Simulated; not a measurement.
Take AlP in the zinc blende structure (space group F-43m, No. 216) as the base.

```
CELL_PARAMETERS angstrom
      0.00000     2.73931     2.73931
      2.73931     0.00000     2.73931
      2.73931     2.73931     0.00000
ATOMIC_POSITIONS crystal
  P  0.25000 0.25000 0.25000
  Al 0.00000 0.00000 0.00000
```

All numbers come from r2SCAN, no SOC.

For the base:

| Property | Result |
|---|---|
| Hole mass | 0.22, 0.54, 0.54 mₑ (at Γ) |
| Smallest direct gap | 3.91 eV |
| Density | 2.34 g/cm³ |
| Band gap | 1.93 eV |
| Shortest interatomic distance | 2.372 Å |
| Gap character | indirect, Γ → X |

It is then changed as follows: every Al is replaced by B, then cell and atoms are relaxed.

Tabulated Pauling electronegativity and covalent radius: Al 1.61, 1.21 Å; B 2.04, 0.84 Å.

Question: Predict the new hole mass.

Answer: The hole mass (degenerate bands, along [100]) changes from 0.22, 0.54, 0.54 mₑ (at Γ) to 0.24, 0.24, 0.32 mₑ (at Γ).

Question: Estimate the effect on the smallest direct gap.

Answer: The smallest direct gap decreases by 0.31 eV, from 3.91 eV to 3.60 eV.

Question: What happens to the density?

Answer: The density grows by 0.63 g/cm³, from 2.34 g/cm³ to 2.97 g/cm³.

Question: Predict the new band gap.

Answer: The band gap decreases by 0.52 eV to 1.41 eV.

Question: What happens to the shortest interatomic distance?

Answer: The shortest interatomic distance falls by 0.408 Å, from 2.372 Å to 1.964 Å.

Question: What does the calculation give for the gap character after the change?

Answer: The gap character changes from indirect, Γ → X to indirect, Γ → Γ–X (83 % along).

Masses are band curvatures over ±0.01 Å⁻¹ around the edge. No phonon test of stability was made.
